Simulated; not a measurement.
A periodic model of liquid or glassy (it is in mid-quench) Si₂₂O₂₂C₁₁N₁₁H₈: The frame is taken from the quench, at a set temperature of 2247 K (mean kinetic temperature of the ramp that ends there 2482 K), run with the CHGNet potential and a short-range wall. O and N atoms were pushed apart under 1.9 Å during the dynamics, to hinder bonds among them. The volume is set by the preparation, not predicted. It is a model cell: composition and starting density were chosen by hand, and all elements were melted together. Levels lie close to the Fermi energy in this frame, and no moments were tried. The stretch lasted under a few ps.

```
C11H8N11O22Si22
1.0
    9.84473     0.00000     0.00000
    0.00000     9.84473     0.00000
    0.00000     0.00000     9.84473
Si O C N H
22 22 11 11 8
Direct
  0.17307   0.21783   0.53449
  0.89842   0.90503   0.35692
  0.07816   0.94061   0.09565
  0.03743   0.66562   0.19098
  0.76214   0.02441   0.86896
  0.47444   0.13163   0.11507
  0.60090   0.30102   0.84898
  0.38174   0.75742   0.85063
  0.62904   0.86727   0.68094
  0.91498   0.12608   0.33542
  0.87174   0.66222   0.59900
  0.02994   0.65257   0.87616
  0.31715   0.10253   0.39720
  0.08598   0.19292   0.08733
  0.17451   0.51021   0.39521
  0.34732   0.89448   0.57481
  0.25521   0.59873   0.73038
  0.67505   0.71673   0.43642
  0.09643   0.29978   0.76793
  0.86895   0.16558   0.68487
  0.55636   0.14555   0.57842
  0.84700   0.42745   0.88484
  0.98274   0.05429   0.02711
  0.50236   0.25356   0.72244
  0.01522   0.15828   0.62928
  0.46863   0.98341   0.03269
  0.94468   0.36576   0.75577
  0.78149   0.19562   0.85974
  0.23222   0.27309   0.67459
  0.51044   0.27307   0.99225
  0.72804   0.88078   0.38727
  0.33698   0.95163   0.39477
  0.99833   0.67144   0.71014
  0.73816   0.57134   0.36225
  0.49415   0.21424   0.44369
  0.20041   0.86511   0.76763
  0.72149   0.14141   0.55767
  0.13222   0.22960   0.91808
  0.84372   0.27951   0.36370
  0.23176   0.54277   0.54895
  0.18332   0.32710   0.38506
  0.39342   0.55985   0.79935
  0.73877   0.52713   0.11477
  0.96026   0.82430   0.49913
  0.49759   0.92454   0.92052
  0.83946   0.57474   0.08993
  0.23898   0.06871   0.13276
  0.42291   0.70495   0.28800
  0.21396   0.71968   0.96079
  0.94900   0.57681   0.01897
  0.28133   0.76718   0.69926
  0.29615   0.63860   0.23999
  0.59198   0.12458   0.25725
  0.29445   0.63873   0.07813
  0.86363   0.56717   0.41047
  0.02348   0.86216   0.24225
  0.14632   0.52468   0.83789
  0.12677   0.80726   0.00819
  0.80633   0.96809   0.71292
  0.67953   0.71373   0.61063
  0.54052   0.98141   0.59881
  0.68163   0.44405   0.84240
  0.33281   0.11346   0.19937
  0.61004   0.94016   0.84846
  0.00373   0.55036   0.36188
  0.50967   0.72186   0.38535
  0.89263   0.89022   0.70443
  0.71878   0.10269   0.25376
  0.39255   0.59700   0.03336
  0.60018   0.17964   0.34850
  0.61292   0.52342   0.82236
  0.89009   0.36610   0.35430
  0.58411   0.02801   0.32308
  0.20979   0.55339   0.91597
```

These are PBE, scalar-relativistic without spin-orbit coupling (plane waves to 420 eV, PAW) values and carry that method's errors. Sampling: the zone centre alone; Fermi-Dirac width 0.1 eV; no spin polarisation, though the count of electrons is odd. One k-point is coarse where levels lie close to the Fermi energy, as here: forces can move by some tenths of an eV/Å on a denser mesh.

What static pressure (without the ions' kinetic part) does the frame have on this sampling and cutoff?

2.40 GPa

List the forces that the calculation returns.


| atom | Fx | Fy | Fz |
|---|---|---|---|
| Si1 | -0.36 | -1.08 | -5.18 |
| Si2 | 0.35 | -2.47 | 3.04 |
| Si3 | 1.76 | 0.50 | 2.28 |
| Si4 | 0.82 | 1.95 | 1.28 |
| Si5 | 0.95 | -2.02 | 4.84 |
| Si6 | 4.40 | 2.70 | -1.63 |
| Si7 | -3.59 | -3.34 | 1.12 |
| Si8 | 0.81 | 0.48 | 2.51 |
| Si9 | 2.30 | 0.83 | 0.64 |
| Si10 | 1.68 | 4.00 | -0.67 |
| Si11 | 0.52 | 1.98 | -3.30 |
| Si12 | 1.23 | 0.65 | 0.12 |
| Si13 | 1.39 | 6.26 | -0.99 |
| Si14 | -0.77 | -0.35 | -1.58 |
| Si15 | 1.27 | -0.62 | 0.59 |
| Si16 | 1.20 | 2.24 | -1.39 |
| Si17 | -0.68 | -4.31 | -6.26 |
| Si18 | -1.07 | 2.29 | -1.68 |
| Si19 | 2.50 | 0.33 | 4.83 |
| Si20 | -6.71 | -1.74 | -1.70 |
| Si21 | 0.24 | 3.46 | 1.44 |
| Si22 | 1.32 | 0.10 | 1.63 |
| O23 | 0.16 | 0.42 | 0.07 |
| O24 | 2.39 | -1.67 | -1.01 |
| O25 | 3.96 | 0.52 | -1.05 |
| O26 | 0.12 | 0.26 | -0.09 |
| O27 | -0.93 | -0.51 | -2.12 |
| O28 | -2.13 | 0.45 | -1.66 |
| O29 | -0.40 | 1.48 | 0.95 |
| O30 | 0.46 | -2.30 | 0.77 |
| O31 | 0.65 | -2.97 | -1.04 |
| O32 | 0.55 | -6.74 | 1.93 |
| O33 | -2.16 | 0.79 | 0.31 |
| O34 | -0.34 | -0.03 | -1.02 |
| O35 | -4.71 | -0.33 | 2.66 |
| O36 | 0.30 | 0.70 | -1.37 |
| O37 | 2.87 | 2.44 | 2.16 |
| O38 | -0.74 | 1.22 | -1.76 |
| O39 | -0.16 | -1.17 | -0.04 |
| O40 | -0.27 | 0.20 | 1.06 |
| O41 | -0.59 | 1.71 | 2.00 |
| O42 | 3.35 | 0.36 | 1.22 |
| O43 | -6.62 | -2.83 | 1.90 |
| O44 | -1.55 | -0.80 | 0.33 |
| C45 | -0.84 | -2.65 | -1.56 |
| C46 | 3.60 | 3.30 | 0.03 |
| C47 | -9.60 | -1.67 | -4.60 |
| C48 | -0.93 | -2.77 | 2.83 |
| C49 | 5.19 | -0.81 | 3.93 |
| C50 | 1.37 | 0.19 | -1.29 |
| C51 | -0.46 | 5.23 | -1.61 |
| C52 | 2.02 | 1.44 | -0.77 |
| C53 | 5.23 | -3.95 | -1.26 |
| C54 | 0.45 | 0.61 | -0.28 |
| C55 | 4.74 | 1.50 | 4.66 |
| N56 | -1.86 | -1.64 | -0.25 |
| N57 | -1.44 | -3.63 | -1.20 |
| N58 | -2.69 | 0.23 | -0.37 |
| N59 | 3.48 | -2.41 | -1.47 |
| N60 | 2.13 | -0.54 | 0.59 |
| N61 | -4.08 | -2.96 | -0.98 |
| N62 | -0.61 | 2.35 | -1.25 |
| N63 | 3.04 | 2.35 | 6.58 |
| N64 | -2.05 | -0.27 | 1.13 |
| N65 | -3.53 | 0.53 | -1.78 |
| N66 | -3.06 | -0.32 | -3.04 |
| H67 | -1.82 | 2.74 | 0.13 |
| H68 | -2.18 | 0.47 | -1.33 |
| H69 | -0.98 | -0.22 | 0.59 |
| H70 | 0.23 | 2.15 | -0.64 |
| H71 | 0.77 | -0.26 | 0.07 |
| H72 | 0.65 | -0.23 | -0.26 |
| H73 | -0.71 | 0.37 | -1.66 |
| H74 | 0.16 | -2.19 | 0.94 |
(forces in eV/Å)
